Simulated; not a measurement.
How a calculation on ZnS (P6_3mc, 28 atoms in the cell) responds to its settings

```
CELL_PARAMETERS angstrom
      3.83299     0.00000     0.00000
     -1.91650     3.31947     0.00000
      0.00000     0.00000    43.88782
ATOMIC_POSITIONS crystal
  Zn 0.66667 0.33333 0.07150
  Zn 0.33333 0.66667 0.57150
  Zn 0.00000 0.00000 0.64290
  Zn 0.00000 0.00000 0.14290
  Zn 0.33333 0.66667 0.78570
  Zn 0.66667 0.33333 0.28570
  Zn 0.00000 0.00000 0.35720
  Zn 0.00000 0.00000 0.85720
  Zn 0.66667 0.33333 0.92860
  Zn 0.33333 0.66667 0.42860
  Zn 0.33333 0.66667 0.21430
  Zn 0.66667 0.33333 0.71430
  Zn 0.33333 0.66667 0.00000
  Zn 0.66667 0.33333 0.50000
  S  0.33333 0.66667 0.48200
  S  0.66667 0.33333 0.98200
  S  0.33333 0.66667 0.05360
  S  0.66667 0.33333 0.55360
  S  0.66667 0.33333 0.33930
  S  0.33333 0.66667 0.83930
  S  0.00000 0.00000 0.41070
  S  0.00000 0.00000 0.91070
  S  0.66667 0.33333 0.76780
  S  0.33333 0.66667 0.26780
  S  0.00000 0.00000 0.19640
  S  0.00000 0.00000 0.69640
  S  0.66667 0.33333 0.12500
  S  0.33333 0.66667 0.62500
```

Base run A: revPBE, PAW files made with PBE, self-consistent single point.

Its settings: basis.ecutwfc = 420 eV; kpoints.mp_grid.grid = 5 5 1; hamiltonian.xc = revpbe; hamiltonian.pseudopotentials = {kind: paw} (the program's default PAW files); scf.occupations.method = fixed.

The starting cell comes from a database of computed structures (which also holds hypothetical and non-ambient phases and stackings), without a prior relaxation at this level. Its lattice was rescaled by a random factor within 2.5 % of one. The program's pressure includes its estimate of the finite-basis (Pulay) stress.

Absolute energies have different zeros for different potentials, functionals, Hubbard and dispersion terms and are not compared across them.

Run A gave: pressure (GPa) 2.69; largest force (eV/Å) 0.029; gap on the mesh (eV) 2.190.

Runs:
- B: hamiltonian.xc: revpbe → lda [LDA (PW92)]
- C: hamiltonian.xc: revpbe → pbe [PBE]
- D: hamiltonian.xc: revpbe → pbesol [PBEsol]
- E: hamiltonian.xc: revpbe → rpbe [RPBE]
- F: hamiltonian.xc: revpbe → blyp [BLYP]
- G: basis.ecutwfc: 420 eV → 500 eV; hamiltonian.xc: revpbe → r2scan [r2SCAN]

Q: What does run G change against A?

A: The pressure goes from 2.69 to -1.34 GPa, the largest force stays at 0.029 eV/Å and the gap on the mesh goes from 2.190 to 2.619 eV.

Q: What does run C change against A?

A: The pressure goes from 2.69 to 0.83 GPa, the largest force moves little (0.029 to 0.028 eV/Å) and the gap on the mesh goes from 2.190 to 2.064 eV.

Q: What does run B change against A?

A: The pressure goes from 2.69 to -5.20 GPa, the largest force moves little (0.029 to 0.028 eV/Å) and the gap on the mesh goes from 2.190 to 1.809 eV.

```csv
run,pressure (GPa),largest force (eV/Å),gap on the mesh (eV)
A,2.69,0.029,2.190
B,-5.20,0.028,1.809
C,0.83,0.028,2.064
D,-2.66,0.029,1.927
E,3.39,0.029,2.237
F,4.56,0.026,2.040
G,-1.34,0.029,2.619
```

Keys are those of the program.
